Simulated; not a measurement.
Base system: BaS in the rock salt structure (space group Fm-3m, No. 225).

```
BaS
1.0
    0.00000     3.21440     3.21440
    3.21440     0.00000     3.21440
    3.21440     3.21440     0.00000
Ba S
1 1
Direct
  0.00000   0.00000   0.00000
  0.50000   0.50000   0.50000
```

Cartesian axes are those of the cell as printed.

Level of theory: PBE (plane waves to 420 eV, PAW, no spin-orbit coupling).

One thing is altered: uniaxial strain ε_zz = −3.00 %, all other strain components held at zero; the atoms relax in the strained cell.

Problem. Predict the stress tensor and what it implies for the stiffness.

Solution. Stress of the strained cell less that of the base (GPa, compression positive):
```
   0.56    0.00    0.00
   0.00    0.56    0.00
   0.00    0.00    3.29
```

Then −Δσ_ii/ε with ε = -0.0300 gives secant stiffness values (nonlinear terms included at this strain): C33 ≈ 110 GPa, C13 ≈ 19 GPa and C23 ≈ 19 GPa.

As a check, the harmonic strain energy −½ V₀ Δσ:ε is 10 meV/atom; the computed energy rise is 9.5 meV/atom.

Stability against distortions was not tested.

The program is a first-principles code.
